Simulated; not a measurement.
Response to strain in WSi2

The reference is WSi₂ (space group I4/mmm, No. 139; a = 3.229 Å, c = 7.870 Å; relaxed with 0.1 eV smearing). Axes: x, y, z lie along a, b, c of the conventional cell.

Strains are applied to the cell and any free atomic positions relax; under biaxial strain the out-of-plane vector relaxes too; under stress the whole cell relaxes.

All numbers come from PBE (plane waves to 420 eV, PAW, no SOC).

```tsv
variant	shortest interatomic distance	space group
base	2.605 Å	I4/mmm (No. 139)
biaxial strain −3.80 %, plane normal [001], relaxed out of plane	2.569 Å	I4/mmm (No. 139)
biaxial strain +0.51 %, plane normal [001], relaxed out of plane	2.598 Å	I4/mmm (No. 139)
biaxial strain +4.36 %, plane normal [001], relaxed out of plane	[?]	I4/mmm (No. 139)
isotropic strain −5.62 %	2.468 Å	I4/mmm (No. 139)
isotropic strain −0.13 %	2.602 Å	I4/mmm (No. 139)
isotropic strain +1.31 %	2.628 Å	I4/mmm (No. 139)
isotropic strain +2.24 %	2.643 Å	I4/mmm (No. 139)
uniaxial strain ε_xx = +2.78 %	2.598 Å	Immm (No. 71)
uniaxial stress, 0.5 GPa tension along z	2.607 Å	I4/mmm (No. 139)
```

Q: Some entries are withheld; estimate them.

A: 
- biaxial strain +4.36 %, plane normal [001], relaxed out of plane, shortest interatomic distance: 2.557 Å

Beyond what the load breaks, stability against distortions was not tested. The final runs are not spin-polarised.

The program is an electronic-structure code.
